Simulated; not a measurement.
composition Si15P, cell Si60P4, first heated far above this temperature, then brought to it, well above silicon's melting point [in the run: it was liquid; mean temperature 2239 K (target 2340 K)]; MD at a mean temperature of 2239 K and a mean pressure of 0.1 GPa, 5.4 ps sampled (in preparation the cell's shape was held), k-points: one point, (1/4, 1/4, 1/4), no spin polarisation or spin-orbit coupling.

Prepared at the same level. The solute's share, one atom in sixteen, is far above doping levels in devices. Atoms moved only 3.5 Å² (mean square) in the hot stage, but 58 (P) and 67 Å² (Si) within 3.2 ps of the sampled run, so the liquid kept mixing. On the run's last frame a denser k-mesh moved the forces by 0.082 eV/Å rms, the static pressure by 0.02 GPa and the free energy by 0 meV/atom, which is about how far such values are converged. Warnings of the run: stress scf threshold loose, symmetry auto disabled.

Task: Estimate the coordination of Si (bonds up to P-Si 3.06, Si-Si 3.46 Å); first peak of g(P-Si) that PBE run with an electronic-structure code returns for this input.

Result: 
The coordination of Si (bonds up to P-Si 3.06, Si-Si 3.46 Å) comes out as 8.0 (8-fold 28 %, 7-fold 23 %, 9-fold 21 %) and the first peak of g(P-Si) is 2.26 Å, height 1.5.
